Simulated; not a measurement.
A calculation on rock-salt LaN returned lattice constant a 5.217 Å, bulk modulus 136 GPa.

Q: Which level of theory produced these numbers?
(A) PBEsol
(B) LDA
(C) PBE+SOC
(D) PBE0

A: B, LDA

The others give: PBE+SOC 5.310 Å, 121 GPa; PBE0 5.289 Å, 136 GPa; PBEsol 5.252 Å, 131 GPa.

Unless a cell is named, each level is at its own relaxed cell (LDA 17.75, PBE+SOC 18.71, PBE0 18.50, PBEsol 18.11 Å³/atom).

The program's density-functional and Hartree–Fock values are scalar-relativistic unless marked +SOC, with PAW data made under PBE.
